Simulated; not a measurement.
```
CELL_PARAMETERS angstrom
      0.00493     1.94001     1.94199
      1.96990    -0.00661     1.95353
      1.97444     1.95609    -0.01115
ATOMIC_POSITIONS crystal
  Pd 0.00000 0.00000 0.00000
```

No spin polarisation.

The values are results of an electronic-structure code, PBE, PAW, cutoff 420 eV, spin-orbit coupling left out, earlier PAW set, not measurements. Settings: 29×29×29 k-points, 0.1 eV Fermi–Dirac smearing.

Question: Predict the band gap, space group and pressure.

Answer: 
* **Band gap**: zero
* **Space group**: P-1 (No. 2)
* **Pressure (mean of the normal stresses, compression positive)**: 4.0 GPa

The cells carry an imposed strain or load. Stability against distortions was not tested. The final runs are not spin-polarised. The cell was made from Pd in the fcc (Cu type) structure (space group Fm-3m, No. 225) by this change: strain tensor (xx, yy, zz, yz, xz, xy) = (−0.15, −1.08, −0.98, −0.58, +0.01, +0.24) %.
